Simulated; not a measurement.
## Al on a Cu site (surface) in a 3x3 cell of the 1x1 (100) surface of fcc Cu

Calculation: PBE (plane waves to 420 eV, PAW).

Model: 36-atom slab, 5.3 Å thick at the start (thin: gaps and levels are the slab's own), 4x4x1 mesh, Fermi-Dirac 0.1 eV, dipole correction, 9 atoms held, the rest relaxed; held to the start's symmetry, so lower structures may exist; no spin, no spin-orbit, no U.

```json
{
  "formation energy against fcc Al, fcc Cu": "-0.79 eV",
  "work_function_of_the_top_face": "4.55 eV",
  "change_of_the_work_function": "0.006 eV",
  "change_of_the_step_from_the_bottom_to_the_top_vacuum_level_against_the_clean_slab": "-0.006 eV",
  "energy_released_by_relaxation": "0.018 eV",
  "outward_move_of_the_Al_atom_from_the_Cu_site_of_the_clean_slab": "0.07 Å"
}
```
